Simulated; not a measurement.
**(Ga,B)As: Ga$_{3}$As$_{4}$B**

A 16-atom cell of (Ga,B)As started in the zinc blende structure, site fractions Ga 0.750, B 0.250, short-range order -0.11 among the nearest mixed sites (0 is random, a negative value favours unlike neighbours), space group Amm2 at the end, an ordered arrangement that its symmetry holds.

The mixing enthalpy is taken against the end members in the zinc blende type, relaxed in the same cell and mesh.

All values below come from PBE (plane waves to 420 eV, PAW). Scalar-relativistic, without spin–orbit coupling; PBE gaps are too small against experiment. Its k-point mesh 4×4×4, Fermi–Dirac width 0.01 eV.

| Property | Value |
|---|---|
| volume per atom | 21.07 Å³ |
| As–Ga bonds (within 1.22 times the sum of covalent radii) | 2.452 Å on average, from 2.396 to 2.523 (24) |
| As–B bonds (within 1.22 times the sum of covalent radii) | 2.228 Å on average, from 2.160 to 2.297 (8) |
| mixing enthalpy per site of the mixed sublattice | 285 meV |
| departure of the mean lattice parameter from Vegard's line | +0.2 % |
| PBE gap over the mesh and listed points off it | 0.08 eV |

```
CELL_PARAMETERS angstrom
      0.00000     5.50626     5.50626
      5.54910    -0.00489     5.51115
      5.54910     5.51115    -0.00489
ATOMIC_POSITIONS crystal
  B  0.00307 0.99693 0.99693
  Ga 0.99931 0.00037 0.50101
  Ga 0.99931 0.50101 0.00037
  Ga 0.00125 0.49875 0.49875
  B  0.50307 0.99693 0.99693
  Ga 0.49931 0.00037 0.50101
  Ga 0.49931 0.50101 0.00037
  Ga 0.50125 0.49875 0.49875
  As 0.14320 0.10680 0.10680
  As 0.11424 0.11300 0.65853
  As 0.11424 0.65853 0.11300
  As 0.12539 0.62461 0.62461
  As 0.64320 0.10680 0.10680
  As 0.61424 0.11300 0.65853
  As 0.61424 0.65853 0.11300
  As 0.62539 0.62461 0.62461
```
